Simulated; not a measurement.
Structure of molten Ta16O42Zr (periodic cell): The frame is taken from the liquid, at a set temperature of 2600 K (mean kinetic temperature of the stretch 2496 K), run with the CHGNet potential and a short-range wall. O atoms were pushed apart under 1.9 Å during the dynamics, to hinder bonds among them. The volume is set by the preparation, not predicted. It is a model cell: composition and starting density were chosen by hand, and all elements were melted together. The stretch lasted under a few ps.

```xyz
59
Lattice="9.4043 0.0000 0.0000 0.0000 9.4043 0.0000 0.0000 0.0000 9.4043" Properties=species:S:1:pos:R:3 pbc="T T T"
Ta     6.3330     0.0331     0.5145
Ta     5.8732     2.6092     6.6311
Ta     3.1100     6.5270     4.5214
Ta     1.0177     2.1715     0.3597
Ta     1.0964     2.8422     3.4577
Ta     8.6349     7.8938     8.1408
Ta     2.5247     7.1560     7.2701
Ta     9.0818     1.7817     6.3352
Ta     0.1940     5.4318     5.3771
Ta     8.2831     4.3877     0.2005
Ta     3.3254     8.6372     1.4601
Ta     6.8961     9.3534     4.2095
Ta     4.5443     3.3304     0.2679
Ta     5.5768     6.4060     7.8755
Ta     6.3325     4.7087     3.4019
Ta     3.2745     0.4052     4.9240
O      3.2155     8.7991     6.3353
O      8.2857     8.7713     0.3628
O      0.6896     4.0438     8.7730
O      1.3980     7.1778     5.4230
O      0.5487     3.5793     5.3970
O      7.6321     5.1956     4.7347
O      3.0527     8.0244     3.6521
O      0.5532     1.2084     1.9106
O      1.2179     7.7697     8.0988
O      0.5069     4.0759     2.1324
O      8.6664     9.1345     6.7204
O      1.3438     5.5035     3.7112
O      5.0806     8.0277     1.2399
O      7.1186     4.7490     1.6989
O      5.0444     3.8300     7.7502
O      5.9551     1.7460     8.8801
O      2.3947     6.9251     1.7009
O      2.0541     5.4301     6.5294
O      5.0744     5.9652     3.6576
O      3.8933     4.9586     0.3380
O      2.3785     9.3221     0.0926
O      5.0444     2.7676     1.8347
O      8.0091     3.2704     6.8305
O      2.9968     2.8526     3.1764
O      6.4125     7.9337     8.2447
O      8.8408     1.6679     4.3805
O      0.0033     6.3641     0.4447
O      8.1350     2.7469     0.3240
O      2.9871     0.8232     2.9492
O      5.5910     3.3344     4.7727
O      7.8683     7.8872     4.0799
O      4.4946     6.3974     6.3146
O      2.8544     2.5008     0.0486
O      6.7247     5.4810     9.0685
O      8.5804     6.2727     7.0569
O      0.3981     1.4682     8.0473
O      3.7897     6.8807     8.6687
O      1.5319     1.3472     5.0856
O      5.0803     8.8353     4.8085
O      4.7024     1.3626     6.0855
O      7.1573     0.9069     6.0518
O      6.7356     0.7070     2.2667
Zr     1.6903     5.5649     0.4061
```

Level of theory: PBE, scalar-relativistic without spin-orbit coupling (plane waves to 420 eV, PAW). Sampling: the zone centre alone; Fermi-Dirac width 0.1 eV; no spin polarisation.

What static pressure (without the ions' kinetic part) does the frame have on this sampling and cutoff?

0.82 GPa

Which atoms bear the largest forces, and how large is the r.m.s. force component?

Ta7 (9.15 eV/Å along [0.68, -0.17, -0.71]), Ta10 (8.16 eV/Å along [0.04, 1.00, -0.04]), O25 (8.12 eV/Å along [-0.80, 0.27, 0.53]), O44 (7.37 eV/Å along [0.02, -0.99, 0.11]), O17 (6.79 eV/Å along [-0.31, -0.62, 0.72]), Ta16 (6.53 eV/Å along [0.14, 0.77, -0.63]), Ta11 (6.42 eV/Å along [-0.80, 0.00, 0.60]), O40 (5.26 eV/Å along [-0.85, 0.45, 0.28]). The r.m.s. component is 2.26 eV/Å.
